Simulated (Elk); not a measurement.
How far to go with the k-point mesh at a smearing width of 0.3 eV: Cu (Fm-3m, 1 atom in the cell)

```
Cu
1.0
    0.00000     1.81042     1.81042
    1.81042     0.00000     1.81042
    1.81042     1.81042     0.00000
Cu
1
Direct
  0.00000   0.00000   0.00000
```

Method of the run: PBE, all-electron FP-LAPW, Elk's shipped species files, APW+lo basis with extra local orbitals (Elk).

Base settings: xctype = 20; rgkmax = 7.5; stype = 3; swidth = 0.00367493 Ha; ngridk = 10 10 10; gmaxvr = 14 1/bohr; nxlo = 2; lorbcnd = true; lmaxi = 2.

In this ladder: swidth = 0.0110248 Ha.

Only quantities that move along the ladder and can be compared are tabulated.

The starting cell has typed, rounded lattice constants, without a prior relaxation at this level. Its lattice was rescaled by up to half a per cent. Spin polarisation is off. Values depend on the basis (sphere radii, cutoffs, local orbitals), which need not be converged.

| ngridk | free energy less the last step's (meV/atom) |
|---|---|
| 6 6 6 | 38.44 |
| 7 7 7 | -16.79 |
| 8 8 8 | 8.10 |
| 10 10 10 | 1.85 |
| 12 12 12 | 0.62 |
| 14 14 14 | -0.69 |
| 17 17 17 | 0.60 |
| 21 21 21 | -0.03 |
| 25 25 25 | -0.09 |
| 30 30 30 | 0.06 |
| 37 37 37 | 0.00 |

Coarsest ngridk that holds the free energy within 2 meV/atom of the last step, with all finer ones: 10 10 10; the step before is off by 8.1 meV/atom.
